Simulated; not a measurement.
## Stacking variants in As

The reference is As in the A7 type structure (space group R-3m, No. 166; a = 3.783 Å, c = 10.109 Å (hexagonal axes); layered). It has no band gap at either level. The stackings below are hypothetical; the one that starts in R-3m isn't A7, since its layers are shifted differently and relax to a larger spacing.

Each stacking is fully relaxed; shifts [u, v] are in units of the layer's in-plane vectors (at 120° in hexagonal layers), while a₁, a₂ are such vectors taken at 60°.

Levels (PAW): PBE-D3(BJ) (420 eV, spin-orbit coupling left out); r2SCAN+rVV10 (500 eV, no spin-orbit coupling).

The base cell above is that of PBE-D3(BJ); each level relaxes its own structures.

```json
[
 {"case": "one layer a cell, next layer shifted by [0, 0], start P-3m1", "band gap, PBE-D3(BJ)": "zero", "band gap, r2SCAN+rVV10": "zero"},
 {"case": "one layer a cell, next layer shifted by (a₁+a₂)/3, start R-3m", "band gap, PBE-D3(BJ)": "0.37 eV", "band gap, r2SCAN+rVV10": "0.93 eV"},
 {"case": "two layers a cell, second shifted by (a₁+a₂)/3, start P-3m1", "band gap, PBE-D3(BJ)": "zero", "band gap, r2SCAN+rVV10": "0.33 eV"},
 {"case": "two layers a cell, second turned by 180° and shifted by [0, 0], start P6_3mc", "band gap, PBE-D3(BJ)": "zero", "band gap, r2SCAN+rVV10": "zero"},
 {"case": "two layers a cell, second turned by 180° and shifted by 2(a₁+a₂)/3, start P6_3/mmc", "band gap, PBE-D3(BJ)": "0.44 eV", "band gap, r2SCAN+rVV10": "0.99 eV"}
]
```

The two levels differ by at most 0.56 eV. Near ties aside, they put the cases in the same order.

Stability against distortions was not tested.
